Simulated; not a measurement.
Results of PBE-D4 (plane waves, PAW) for NiAs-type CoSb.

Numerical settings: plane-wave cutoff 520 eV, 18×18×12 k mesh (along the axes of the cell as run), Fermi–Dirac smearing 0.05 eV, no spin polarisation, scalar-relativistic PAW data made under PBE.

Cell (relaxed at this level):

```
CELL_PARAMETERS angstrom
      1.91747    -3.32116     0.00000
      1.91747     3.32116     0.00000
      0.00000     0.00000     5.13785
ATOMIC_POSITIONS crystal
  Co 0.00000 0.00000 0.50000
  Co 0.00000 0.00000 0.00000
  Sb 0.33333 0.66667 0.25000
  Sb 0.66667 0.33333 0.75000
```

Problem. Estimate the bulk modulus B0 and pressure derivative B′ of the bulk modulus that the calculation returns.

Solution. 
bulk modulus B0: 148 GPa
pressure derivative B′ of the bulk modulus: 4.9

The run finds no gap.

Note: the bulk modulus comes from volumes at which shape and atoms were relaxed.

Spin–orbit coupling is not included.

Computed values are for the static lattice.

Computing time: very roughly 7 core-minutes.
